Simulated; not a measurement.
## hypothetical fluorite HfGe2 with two functionals, Ge → W

Base system: HfGe2 in the fluorite structure (space group Fm-3m, No. 225; a = 6.4517 Å; a hypothetical phase, not in the database extracts checked).

(Cell as relaxed with PBE.)

Levels (PAW, earlier PAW set): PBE (420 eV, scalar-relativistic without spin-orbit coupling); PBEsol (420 eV, no SOC).

Each level relaxes its own structure.

| base | PBE | PBEsol |
|---|---|---|
| volume per atom | 22.38 Å³ | 21.40 Å³ |
| lattice parameter a | 645.2 pm | 635.7 pm |
| band gap | zero | zero |

One thing is altered: every Ge is replaced by W, then cell and atoms are relaxed.

| quantity | PBE | PBEsol |
|---|---|---|
| shortest interatomic distance | 272.6 pm | 269.0 pm |
| band gap | zero | zero |

PBE's shortest interatomic distance lies 3.68 pm above PBEsol's (1.4 %); the two agree on the band gap. Neither level is exact; PBEsol is the comparison here, not a measurement.

Stability against distortions was not tested. As relaxed here, HfW2 is a hypothetical phase, not in the database extracts checked. The final runs are not spin-polarised. HfGe2 has a high density of states at the Fermi level and may be magnetic at this level.
